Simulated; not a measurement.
rock salt PbS, (110) cell, strained to PbSe (held in plane at the lattice of PbSe): strain +3.51 and +3.44 % in plane, -2.44 % along the normal after relaxing.

```
CELL_PARAMETERS angstrom
      4.39734     0.00000     0.00000
      0.00000     6.21457     0.00000
      0.00000     0.00000     4.14454
ATOMIC_POSITIONS crystal
  Pb 0.00000 0.00000 0.00000
  S  0.00000 0.50000 0.00000
  Pb 0.50000 0.50000 0.50000
  S  0.50000 0.00000 0.50000
```

Values marked by level come from PBE (plane waves to 420 eV, PAW); r2SCAN (plane waves to 500 eV, PAW); PBE with spin-orbit coupling (plane waves to 420 eV, PAW); HSE06 (plane waves to 420 eV, PAW); HSE06 with spin-orbit coupling (plane waves to 420 eV, PAW). Geometries and values that name no level are of the first. Values not marked SOC have no spin–orbit coupling. Its k-point mesh 7×5×8, Fermi–Dirac width 0.01 eV. HSE06 ran on meshes of its own (5×3×5, 4×3×4); its edges and gaps are taken over the mesh and over extra points off it, mostly where PBE has its edges.

All levels ran on one geometry.

```csv
level,mesh,gap (eV),valence edge over the mean potential (eV),conduction edge (eV)
PBE,7×5×8,0.35,3.20,3.55
r2SCAN,7×5×8,0.59,3.07,3.66
HSE06,5×3×5,?,?,?
PBE+SOC,7×5×8,"closed, bands overlapping by 0.1",–,–
HSE06+SOC,4×3×4,?,?,?
```

Problem. Fill in the missing entries.

Solution. 
- HSE06, gap (eV): 0.79
- HSE06, valence edge over the mean potential (eV): 2.90
- HSE06, conduction edge (eV): 3.68
- HSE06+SOC, gap (eV): 0.31
- HSE06+SOC, valence edge over the mean potential (eV): 2.88
- HSE06+SOC, conduction edge (eV): 3.19
